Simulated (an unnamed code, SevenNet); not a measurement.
## HgTe (P3₁21, No. 152, 6 atoms in the cell; start mp-358; a measured phase of this formula has another space group): properties by level of theory

```
level (code)           lattice parameter a (Å)  c axis length (Å)
---------------------  -----------------------  -----------------
SevenNet-0                               4.629             10.712
PBEsol (unnamed code)                          4.513                ___
PBE-D4 (unnamed code)                            ___             10.245
r²SCAN (unnamed code)                          4.676                ___
r²SCAN+rVV10 (unnamed code)                    4.557             10.282
```

Task: Some entries are withheld; supply them.

Result: 
- PBEsol (unnamed code), c axis length (Å): 10.155
- PBE-D4 (unnamed code), lattice parameter a (Å): 4.521
- r²SCAN (unnamed code), c axis length (Å): 10.384

Caveats: the relaxation could not lower the start's symmetry, so the cell can be a saddle point above a distorted one (SevenNet-0, PBE-D4). The unnamed code's density-functional and Hartree–Fock values are scalar-relativistic unless marked +SOC, with PAW data made under PBE.

The computed numbers hold no vibrational or temperature effects.

A start named mp-… is a Materials Project structure, which need not be a measured phase.
